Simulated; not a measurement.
Surface energy of the (210) surface of fcc Ca in its 1x1 cell, outermost plane spacing 1.24 Å in the ideal cut, worked from total energies, which count from the potentials' own zero.

Method: PBE (plane waves to 420 eV, PAW).

Slab: 9 atoms, 9.9 Å thick at the start (thin: gaps and levels are the slab's own); k 8x6x1, smearing 0.1 eV, dipole-corrected; all atoms relaxed; held to the part of the start's symmetry that mesh and held atoms allow; no spin, no spin-orbit, no U.

```
quantity                                             value
------------------------------------------  --------------
slab, Ca9                                   -16349.3739 eV
bulk cell, Ca, on the slab's in-plane mesh   -1816.8607 eV
area of one face                                 34.190 Å²
```

Problem. What surface energy follows, as the mean over the slab's two faces?

Solution. the slab holds N = 9 bulk cells, so E(slab) − N·E(bulk) = 2.373 eV. Divided by 2A = 68.38 Å² this is 34.7 meV/Å², and with 1 eV/Å² = 16.02 J/m², γ = 0.56 J/m².
